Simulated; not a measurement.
Functionals compared on a constructed model of the (111) surface of fcc Ni, ferromagnetic, a pseudomorphic layer of Mg in the host's stacking (bottom of the slab: a bare face, its two planes held), in the program (plane waves, PAW). The structure was relaxed with PBE; the other rows are single points on it. Cutoff 420 eV.

Set-up: 7 atoms, 12.5 Å thick at the start; mesh 17x17x1; 0.1 eV smearing; dipole correction on; 2 atoms held, the rest relaxed; symmetry of the start imposed; spin-polarised, ending with about 3.5 μB a cell; orders that need a larger cell were not tried, no spin-orbit, no U. It is one candidate, not shown to be the stable structure of the face. These notes are the PBE run's.

| functional | work function of the top face (eV) | magnetic moment of the cell (μB) | rough cost of the single point |
|---|---|---|---|
| PBE | 4.17 | 3.48 | – |
| RPBE | ? | 3.52 | around 80 core-seconds (rough) |

Question: Some entries are withheld; supply them.

Answer: 
- RPBE, work function of the top face (eV): 4.10

The program is a quantum-chemistry and plane-wave code.
